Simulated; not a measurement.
**ZrO2: response to strain**

Base system: ZrO2 (space group Pca2_1, No. 29; a = 5.257 Å, b = 5.050 Å, c = 5.070 Å). Axes: x, y, z lie along a, b, c of the conventional cell.

Strains are applied to the cell and any free atomic positions relax.

Calculations: PBEsol, PAW, 420 eV (no spin-orbit coupling).

Candidates:
(a) tensor shear ε_xz = −2.85 %
(b) uniaxial strain ε_zz = +5.85 %
(c) tensor shear ε_xz = −3.84 %

Notes on the quantities. energy relative to the base: free energy F.

Order them by energy relative to the base, lowest first.

(a) tensor shear ε_xz = −2.85 % (+9.6 meV/atom), (c) tensor shear ε_xz = −3.84 % (+17 meV/atom), (b) uniaxial strain ε_zz = +5.85 % (+43 meV/atom)

Stability against distortions was not tested. This is not the structure that ZrO2 has at room temperature and ambient pressure.
